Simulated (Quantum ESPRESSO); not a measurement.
A self-consistent single point of HgTe (I-4m2, 2 atoms in the cell) with Quantum ESPRESSO.

Method of the run: PBEsol, GBRV 1.5 ultrasoft (PBESOL) pseudopotentials (plane waves; Quantum ESPRESSO 7.5).

The change in words: lattice scaled by 1.03; ecutwfc: 40 Ry → 24 Ry; ecutrho: 200 Ry → 120 Ry. Reference geometry:
```xyz
2
Lattice="3.0456 -3.0456 1.5594 3.0456 3.0456 1.5594 -3.0456 -3.0456 1.5594" Properties=species:S:1:pos:R:3 pbc="T T T"
Hg     0.0000     3.0456     0.7797
Te     0.0000     0.0000     0.0000
```

Reference input (self-consistent single point, DFT, PBEsol, plane waves, GBRV 1.5 ultrasoft (PBESOL) pseudopotentials): ecutwfc = 40 Ry; ecutrho = 200 Ry; occupations = smearing; smearing = gaussian; degauss = 0.019992 Ry; potentials = {Hg: hg_pbesol_v1.uspp.F.UPF, Te: te_pbesol_v1.uspp.F.UPF}; K_POINTS = automatic 10 10 10 0 0 0; conv_thr = 1e-09 Ry; mixing_beta = 0.5. This run's input differs from it in these lines:

```diff
@@ -10,8 +10,8 @@
   ibrav = 7
-  celldm(1) = 11.5107186676
-  celldm(3) = 0.512019779321
+  celldm(1) = 11.8560396607
+  celldm(3) = 0.512019708171
   nat = 2
   ntyp = 2
-  ecutwfc = 40
-  ecutrho = 200
+  ecutwfc = 24
+  ecutrho = 120
   occupations = 'smearing'
@@ -28,3 +28,3 @@
 ATOMIC_POSITIONS {alat}
-Hg    0.0000000000    0.5000000000    0.1280049448
+Hg    0.0000000000    0.5000000000    0.1280049270
 Te    0.0000000000    0.0000000000    0.0000000000
```

Output, abridged:

```
     Self-consistent Calculation

     iteration #  1     ecut=    24.00 Ry     beta= 0.50

     Threshold (ethr) on eigenvalues was too large:
     Diagonalizing with lowered threshold

     total energy              =    -133.92974934 Ry
     estimated scf accuracy    <       0.04102826 Ry

     iteration #  2     ecut=    24.00 Ry     beta= 0.50

     total energy              =    -133.94082066 Ry
     estimated scf accuracy    <       0.01864661 Ry

     iteration #  3     ecut=    24.00 Ry     beta= 0.50

     total energy              =    -133.94403163 Ry
     estimated scf accuracy    <       0.00058955 Ry

   [... 5 blocks of this kind left out ...]

     iteration #  9     ecut=    24.00 Ry     beta= 0.50

     total energy              =    -133.94413251 Ry
     estimated scf accuracy    <          1.6E-09 Ry

     iteration # 10     ecut=    24.00 Ry     beta= 0.50
     End of self-consistent calculation

     Number of k-points >= 100: set verbosity='high' to print the bands.

     the Fermi energy is     6.5570 ev

!    total energy              =    -133.94413251 Ry
     estimated scf accuracy    <          1.1E-11 Ry
     smearing contrib. (-TS)   =      -0.00312004 Ry
     internal energy E=F+TS    =    -133.94101247 Ry

     convergence has been achieved in  10 iterations

     Forces acting on atoms (cartesian axes, Ry/au):

     atom    1 type  1   force =     0.00000000    0.00000000   -0.00000000
     atom    2 type  2   force =     0.00000000    0.00000000    0.00000000

     Total force =     0.000000     Total SCF correction =     0.000000

          total   stress  (Ry/bohr**3)                   (kbar)     P=      -57.15
  -0.00044128  -0.00000000  -0.00000000          -64.92       -0.00       -0.00
  -0.00000000  -0.00044128   0.00000000           -0.00      -64.92        0.00
  -0.00000000   0.00000000  -0.00028298           -0.00        0.00      -41.63

   JOB DONE.
```

The run converged in 10 iterations. Against the reference run the free energy rises by 80.1 meV/atom and the pressure goes from -3.31 to -5.72 GPa.

The starting cell comes from a database of computed structures (which also holds hypothetical and non-ambient phases and stackings), without a prior relaxation at this level. For this run, on top of that: lattice scaled by 1.03. The run gives no clean gap (levels at the Fermi energy touch, overlap or are partly filled at this smearing), which alone does not show that the compound is a metal.

Cost on one core of a shared machine: roughly 50 s.
